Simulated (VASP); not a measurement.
**KZnF3: stress against strain**

KZnF3 (cubic perovskite, Pm-3m, 14.077 Å³/atom and stress up to 0.09 GPa in the relaxed cell, cube axes along x, y and z) under a strain ε along a cube axis (axis z), the other axes held. PBE in VASP (plane waves, PAW), 600 eV, 8×8×8 Γ-centred mesh, Gaussian smearing 0.05 eV; ions are relaxed, or left where forces stay under 0.02 eV/Å, within the symmetry of each cell. Against the start cell, which lies near the measured one, the relaxed cell differs by 6.0 % in volume; the values below rest on it. Stress is positive for a compressed cell.

Here s stands for strain and y for stress zz.

| strain (%) | stress zz (GPa) |
|---|---|
| -3.00 | ? |
| -1.50 | 2.05 |
| -1.00 | 1.36 |
| -0.50 | 0.73 |
| 0.00 | 0.09 |
| 0.50 | -0.48 |
| 1.00 | -1.03 |
| 1.50 | -1.57 |

Task: Using a straight line, estimate the missing y at s = -3.00 from the other rows, showing the fit.

Result: Means: s 0, y 0.164. About the means, the sum of products is -8.4250 and the sum of squares of s is 7.0000; the slope is their ratio. Least squares gives y = 0.164 - 1.2036·s. Residuals (row less fit): 0.081, -0.008, -0.036, -0.074, -0.042, 0.010, 0.071; standard error 0.064 (degrees of freedom: 5). The slope gives the elastic constant C11 = 120 ± 2 GPa (± standard error of the fit, which holds the terms cut off). At the withheld row, y = 0.164 - 1.2036 × (-3.0) = 3.775 GPa. The calculation gives 4.32 GPa, 0.545 GPa above the prediction (9.3 % of the range of y in the table). The row lies outside the fitted rows, so this is an extrapolation. From the scatter of the fitted rows alone, a prediction at this place has a standard error of 0.099 GPa, so the miss is 5.5 times that.

A polynomial of degree 2 through the 12 other runs of the series gives 4.30 there, so most of the miss is curvature that the fit leaves out. The primitive cell can neither tilt nor turn polar against its symmetry, as such crystals can under strain. Rows are the converged runs of the series near zero and its far end, less any whose ions stayed unrelaxed beside relaxed ones; series whose fitted rows scatter by over a few per cent of the range, as at a crossing or softening among them, aren't shown in this form. Most that stay on the fit to the last digits aren't either.
